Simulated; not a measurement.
Start of a relaxation of (Au,Pt) alloy cell Au3Pt (face-centred cubic start), prepared with a machine-learned potential:

```yaml
crystal:
  lattice:
    - [4.11695, 4.11672, 4.11767]
    - [4.11684, -4.11561, 4.11667]
    - [4.11511, -4.11661, -4.11594]
  atoms:
    - { symbol: Au, position: [0.00666, 0.74980, 0.75213] }
    - { symbol: Pt, position: [0.25204, 0.99575, 0.75212] }
    - { symbol: Au, position: [0.99805, 0.49570, 0.49815] }
    - { symbol: Au, position: [0.49753, 0.25012, 0.75216] }
    - { symbol: Au, position: [0.25205, 0.75381, 0.50172] }
    - { symbol: Au, position: [0.74817, 0.49964, 0.75222] }
    - { symbol: Pt, position: [0.99771, 0.24980, 0.25227] }
    - { symbol: Au, position: [0.49336, 0.00022, 0.49748] }
    - { symbol: Au, position: [0.25198, 0.49973, 0.24812] }
    - { symbol: Au, position: [0.75218, 0.25371, 0.49453] }
    - { symbol: Pt, position: [0.49729, 0.75015, 0.24256] }
    - { symbol: Au, position: [0.00625, 0.00035, 0.00239] }
    - { symbol: Au, position: [0.25181, 0.24620, 0.00199] }
    - { symbol: Au, position: [0.74784, 0.00419, 0.24782] }
    - { symbol: Pt, position: [0.50240, 0.50462, 0.00237] }
    - { symbol: Au, position: [0.74467, 0.74622, 0.00197] }
```

Computed with PBE (plane waves to 420 eV, PAW). Scalar-relativistic, without spin–orbit coupling. Its k-point mesh 6×6×6, Fermi–Dirac width 0.05 eV.

Held fixed: nothing of the cell; free forces relaxed under 0.03 eV/Å.

What does it relax into, and how much energy is released?

The energy falls by 0.029 eV, and the end has space group P1.

```yaml
crystal:
  lattice:
    - [4.15374, 4.09081, 4.11598]
    - [4.15906, -4.08610, 4.10594]
    - [4.12166, -4.09613, -4.07860]
  atoms:
    - { symbol: Au, position: [0.00323, 0.74971, 0.75110] }
    - { symbol: Pt, position: [0.25163, 0.99649, 0.75201] }
    - { symbol: Au, position: [0.99929, 0.49750, 0.49913] }
    - { symbol: Au, position: [0.49878, 0.25032, 0.75100] }
    - { symbol: Au, position: [0.25155, 0.75239, 0.50172] }
    - { symbol: Au, position: [0.74910, 0.49977, 0.75107] }
    - { symbol: Pt, position: [0.99877, 0.24981, 0.25166] }
    - { symbol: Au, position: [0.49618, 0.99998, 0.49835] }
    - { symbol: Au, position: [0.25127, 0.49982, 0.24900] }
    - { symbol: Au, position: [0.75169, 0.25210, 0.49680] }
    - { symbol: Pt, position: [0.49816, 0.74995, 0.24511] }
    - { symbol: Au, position: [0.00304, 0.99999, 0.00123] }
    - { symbol: Au, position: [0.25102, 0.24750, 0.00093] }
    - { symbol: Au, position: [0.74865, 0.00290, 0.24866] }
    - { symbol: Pt, position: [0.50181, 0.50392, 0.00165] }
    - { symbol: Au, position: [0.74582, 0.74784, 0.00058] }
```
